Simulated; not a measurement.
# A computed series for NiSb: response to strain

The parent structure is NiSb in the NiAs type structure (space group P6_3/mmc, No. 194; not spin-polarised; relaxed with 0.1 eV smearing).

```yaml
crystal:
  lattice:
    - [3.98064, 0.00000, 0.00000]
    - [-1.99032, 3.44734, 0.00000]
    - [0.00000, 0.00000, 5.15265]
  atoms:
    - { symbol: Ni, position: [0.00000, 0.00000, 0.00000] }
    - { symbol: Ni, position: [0.00000, 0.00000, 0.50000] }
    - { symbol: Sb, position: [0.33333, 0.66667, 0.25000] }
    - { symbol: Sb, position: [0.66667, 0.33333, 0.75000] }
```

Cartesian axes are those of the cell as printed.

Strains are applied to the cell and any free atomic positions relax; under biaxial strain the out-of-plane vector relaxes too.

Calculations: PBE, no SOC.

Notes on the quantities. pressure: mean of the normal stresses, compression positive.

| change | pressure | volume per atom |
|---|---|---|
| base | 0.0 GPa | 17.68 Å³ |
| biaxial strain −4.25 %, plane normal [001], relaxed out of plane | 6.0 GPa | 16.93 Å³ |
| biaxial strain −2.97 %, plane normal [001], relaxed out of plane | 4.1 GPa | 17.13 Å³ |
| biaxial strain +4.36 %, plane normal [001], relaxed out of plane | -4.9 GPa | 18.64 Å³ |
| isotropic strain −0.60 % | 2.1 GPa | 17.36 Å³ |
| isotropic strain +2.24 % | -6.3 GPa | 18.89 Å³ |
| uniaxial strain ε_zz = +4.45 % | -4.2 GPa | 18.46 Å³ |

Whether these cells are dynamically stable was not tested. Starting moments died away, wholly or in part, for the base; another magnetic solution may exist. All final runs are without spin polarisation.
